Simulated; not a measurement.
BaTiNOF (model structure, Pmmm, No. 47, 5 atoms in the cell): properties by level of theory

```csv
level (code),bulk modulus B0 (GPa),cohesive energy (eV/atom),band gap (eV)
LDA,163,6.74,0.04
PBEsol,149,6.11,0.10
r²SCAN,148,5.72,0.39
```

Computed values are for a static lattice. Spin–orbit coupling is included only where a level's name says +SOC; with heavier elements it mostly lowers gaps and can invert bands.  Values are at the level's own equilibrium cell; only the LDA band gap is at the PBEsol cell. Cutoffs differ between the levels. The program's density-functional and Hartree–Fock values are scalar-relativistic unless marked +SOC, with PAW data made under PBE.

Caveats: the bulk modulus is −V dP/dV from two relaxed cells at ±2 % in volume (LDA, PBEsol, r²SCAN). The program's density-functional and Hartree–Fock values are scalar-relativistic unless marked +SOC, with PAW data made under PBE.

Unless a cell is named, each level is at its own relaxed cell (LDA 12.77, PBEsol 13.16, r²SCAN 13.43 Å³/atom).

Free atoms are spin-polarised, in the lowest state found; at levels without +SOC their spin–orbit coupling is left out.

Computed values are for the static lattice.

A model structure was made by putting elements into a prototype or built by hand; it is no filed structure, need not be a known phase, and can be a saddle point held by its symmetry.

The program is a quantum-chemistry and plane-wave code.
